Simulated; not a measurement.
**Converging shifted k-point meshes: Bi2Te3 (R3m, 5 atoms in the cell)**

```
CELL_PARAMETERS angstrom
     10.29289    -2.20095     0.00000
     10.29289     2.20095     0.00000
      9.82226     0.00000     3.78299
ATOMIC_POSITIONS crystal
  Bi 0.40163 0.40163 0.40163
  Bi 0.60000 0.60000 0.60000
  Te 0.00000 0.00000 0.00000
  Te 0.21000 0.21000 0.21000
  Te 0.79000 0.79000 0.79000
```

Method of the run: PBE (plane waves, PAW).

Base settings: basis.ecutwfc = 30.9 Ry; kpoints.mp_grid.grid = 5 5 5; hamiltonian.xc = pbe; hamiltonian.pseudopotentials = {kind: paw} (the program's default PAW files); scf.occupations.method = fermi_dirac; scf.occupations.width = 0.0007 Ry.

In this ladder: kpoints.mp_grid.shift = 0.5 0.5 0.5.

Shifted meshes do not hold Γ, so a gap read on them misses any band edge there.

Only quantities that move along the ladder and can be compared are tabulated.

The count of work is k-points × plane waves × bands × iterations; it is no time. Core times come from one kind of shared machine, to one figure; runs under 30 s give none.

The starting cell has typed, rounded lattice constants, without a prior relaxation at this level. Its lattice was rescaled by up to half a per cent. One atom was moved a little off its site on purpose. Spin-orbit coupling is off. The program's pressure includes its estimate of the finite-basis (Pulay) stress.

| kpoints.mp_grid.grid | free energy less the last step's (meV/atom) | pressure (GPa) | largest difference of a force vector from the last step's (eV/Å) | gap on the mesh (eV) | count of work / last | core time / last (rough) |
|---|---|---|---|---|---|---|
| 2 2 2 | 182.33 | 3.22 | 0.207 | 0.809 | 0.0038 | – |
| 3 3 3 | 7.82 | 1.58 | 0.124 | 0.593 | 0.0090 | – |
| 4 4 4 | -0.69 | 1.51 | 0.050 | 0.489 | 0.017 | – |
| 5 5 5 | 0.06 | 1.55 | 0.039 | 0.428 | 0.032 | – |
| 6 6 6 | 0.09 | 1.57 | 0.022 | 0.392 | 0.042 | – |
| 7 7 7 | -0.06 | 1.57 | 0.013 | 0.368 | 0.066 | 0.1 |
| 8 8 8 | -0.19 | 1.57 | 0.006 | 0.351 | 0.090 | 0.1 |
| 9 9 9 | -0.25 | 1.57 | 0.005 | 0.339 | 0.13 | 0.2 |
| 10 10 10 | -0.21 | 1.57 | 0.004 | 0.331 | 0.16 | 0.2 |
| 11 11 11 | -0.13 | 1.57 | 0.003 | 0.324 | 0.22 | 0.3 |
| 13 13 13 | -0.04 | 1.57 | 0.001 | 0.315 | 0.34 | 0.5 |
| 14 14 14 | -0.01 | 1.57 | 0.000 | 0.311 | 0.42 | 0.3 |
| 15 15 15 | 0.00 | 1.57 | 0.000 | 0.309 | 0.51 | 0.7 |
| 17 17 17 | 0.00 | 1.57 | 0.000 | 0.305 | 0.73 | 0.8 |
| 19 19 19 | 0.00 | 1.57 | 0.000 | 0.302 | 1.0 | 1 |

Coarsest kpoints.mp_grid.grid that holds the pressure within 1 GPa of the last step, with all finer ones: 3 3 3, at 0.0090 of the last step's count of work; the step before is off by 1.7 GPa.

Coarsest kpoints.mp_grid.grid that holds the forces within 0.01 eV/Å of the last step, with all finer ones: 8 8 8, at 0.090 of the last step's count of work and about 0.1 of the last step's time; the step before is off by 0.013 eV/Å.

Keys are those of the program.
